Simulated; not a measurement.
The parent structure is BeS in the zinc blende structure (space group F-43m, No. 216; a = 4.838 Å). Axes: x, y, z lie along the cube axes.

All numbers come from DFT with PBEsol, PAW potentials and a 420 eV plane-wave cutoff, scalar-relativistic without spin-orbit coupling.

It is then changed as follows: the cell is stretched by 2.00 % along z with no lateral relaxation, atoms relaxed at fixed cell.

Task: Predict the stress tensor and what it implies for the stiffness.

Result: Stress of the strained cell less that of the base (GPa, compression positive):
```
  -1.22    0.00    0.00
   0.00   -1.22    0.00
   0.00    0.00   -3.14
```

Then −Δσ_ii/ε with ε = 0.0200 gives secant stiffness values (nonlinear terms included at this strain): C33 ≈ 157 GPa, C13 ≈ 61 GPa and C23 ≈ 61 GPa.

No phonon test of stability was made.
